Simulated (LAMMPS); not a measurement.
Symmetric tilt boundaries about [111] in Al (fcc) at 0 K, each the lowest of many starting structures.

All values are model results, not measurements: classical force field (static), pair style eam/alloy, file NiAlH_jea.eam.alloy; code LAMMPS.

```json
[
 {"rotation (°)": "17.9", "energy": "0.225 J/m²", "Σ": "31", "excess volume": "0.52 Å", "plane": "(7 4 -11)"},
 {"rotation (°)": "21.8", "energy": "0.218 J/m²", "Σ": "21", "excess volume": "0.48 Å", "plane": "(4-51)"},
 {"rotation (°)": "27.8", "energy": "0.239 J/m²", "Σ": "13", "excess volume": "0.54 Å", "plane": "(52-7)"},
 {"rotation (°)": "32.2", "energy": "0.228 J/m²", "Σ": "39", "excess volume": "0.50 Å", "plane": "(5-72)"},
 {"rotation (°)": "38.2", "energy": "0.226 J/m²", "Σ": "7", "excess volume": "0.49 Å", "plane": "(41-5)"}
]
```

Caution: the potential EAM-type NiAlH_jea.eam.alloy is made for Ni, Ni3Al and hydrogen in them.
